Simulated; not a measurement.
```
CELL_PARAMETERS angstrom
      3.44315     0.00000     0.00000
      1.72158     2.98186     0.00000
      0.00000     0.00000    12.26825
ATOMIC_POSITIONS crystal
  Zr 0.33333 0.33333 0.39338
  Zr 0.66667 0.66667 0.60662
  Zr 0.66667 0.66667 0.89338
  Zr 0.33333 0.33333 0.10662
  B  0.00000 0.00000 0.50000
  B  0.00000 0.00000 0.00000
  S  0.66667 0.66667 0.25000
  S  0.33333 0.33333 0.75000
```

No spin polarisation.

The values are results of an electronic-structure code, PBEsol, PAW, cutoff 420 eV, no spin-orbit coupling, not measurements. k-mesh 15×15×4 (Γ-centred); smearing 0.05 eV (Fermi–Dirac).

Q: What band gap does the calculation give?

A: Zero.

Q: What pressure (mean of the normal stresses, compression positive) does the calculation give?

A: 2.3 GPa.

Q: What space group does the calculation give?

A: P6_3/mmc (No. 194).

The cells carry an imposed strain or load. Stability against distortions was not tested. The final runs are not spin-polarised. The cell was made from Zr2BS (space group P6_3/mmc, No. 194; a MAX phase, also written Zr2SB) by this change: biaxial strain −1.10 %, plane normal [001], relaxed out of plane.
